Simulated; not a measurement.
We consider antifluorite K₂O, described by rVV10 (PAW).

Settings: plane-wave cutoff 520 eV, 10×10×10 k mesh, Fermi–Dirac smearing 0.01 eV, scalar-relativistic PAW data made under PBE.

Cell (relaxed at this level):

K2O is taken in the cubic space group Fm-3m (No. 225), the anti-fluorite structure, Pearson symbol cF12. Lattice parameters: a = b = c = 6.403 Å, α = β = γ = 90.00°. K on 8c sees 4 O at 2.773 Å (tetrahedral). O on 4a is coordinated by 8 K at 2.773 Å (cubic). (Neighbours: up to the widest gap in distance over summed covalent radii, below 1.35, at either atom; cation-cation and far metal-metal contacts left out.)
(The calculation used a cell of 3 atoms; values per cell refer to that cell.)

### Question
Give the computed bulk modulus B0, band gap, smallest direct gap on the k points sampled and pressure derivative B′ of the bulk modulus.

### Answer

- bulk modulus B0 = 31.4 GPa
- band gap = 1.57 eV (indirect)
- smallest direct gap on the k points sampled = 2.06 eV
- pressure derivative B′ of the bulk modulus = 4.5

It cost about 60 core-seconds (a rough figure) of CPU time.
